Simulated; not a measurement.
```
CELL_PARAMETERS angstrom
      3.88221     0.00000     0.00000
      0.00000     3.88221     0.00000
      0.00000     0.00000    31.90381
ATOMIC_POSITIONS crystal
  Ca 0.00000 0.00000 0.05125
  O  0.50000 0.50000 0.06002
  Ti 0.50000 0.50000 0.11827
  O  0.50000 0.00000 0.12297
  O  0.00000 0.50000 0.12297
  Ca 0.00000 0.00000 0.17770
  O  0.50000 0.50000 0.18180
  Ti 0.50000 0.50000 0.24213
  O  0.50000 0.00000 0.24213
  O  0.00000 0.50000 0.24213
  Ca 0.00000 0.00000 0.30656
  O  0.50000 0.50000 0.30246
  Ti 0.50000 0.50000 0.36599
  O  0.50000 0.00000 0.36129
  O  0.00000 0.50000 0.36129
  Ca 0.00000 0.00000 0.43301
  O  0.50000 0.50000 0.42424
  Ti 0.50000 0.50000 0.48978
  O  0.50000 0.00000 0.48250
  O  0.00000 0.50000 0.48250
  K  0.00000 0.00000 0.54868
  O  0.50000 0.50000 0.54996
  Nb 0.50000 0.50000 0.61398
  O  0.50000 0.00000 0.61388
  O  0.00000 0.50000 0.61388
  K  0.00000 0.00000 0.67803
  O  0.50000 0.50000 0.67804
  Nb 0.50000 0.50000 0.74213
  O  0.50000 0.00000 0.74213
  O  0.00000 0.50000 0.74213
  K  0.00000 0.00000 0.80623
  O  0.50000 0.50000 0.80622
  Nb 0.50000 0.50000 0.87028
  O  0.50000 0.00000 0.87038
  O  0.00000 0.50000 0.87038
  K  0.00000 0.00000 0.93558
  O  0.50000 0.50000 0.93430
  Ti 0.50000 0.50000 0.99448
  O  0.50000 0.00000 0.00176
  O  0.00000 0.50000 0.00176
```

All values below come from PBE (plane waves to 420 eV, PAW). No spin–orbit coupling; the runs are not spin-polarised. Its k-point mesh 10×10×1, Fermi–Dirac width 0.05 eV.

Question: This cell holds two materials in layers. Name them, and give its gap.

Answer: A (001) superlattice of 4 unit cells of CaTiO3 and 4 of KNbO3 (both in the cubic perovskite type), in-plane lattice that of CaTiO3; the last plane of KNbO3 is replaced by that of CaTiO3, so both interfaces are alike; the cell holds Ca4O24Ti5K4Nb3 (CaTiO3 and KNbO3 held in this type, which need not be the stable form; untilted and non-polar, as the cell's symmetry holds it, where a distortion can lie lower).
* **strain of bulk KNbO3 held on this lattice, in plane and along the normal**: -3.58 %, then +1.52 %
* **PBE gap of the superlattice by band count**: none or nearly none, so that it is metallic at this level
* **band offsets**: not given, since the middle of a layer isn't like its bulk (the averaged potential bends, or planes rumple or pair)
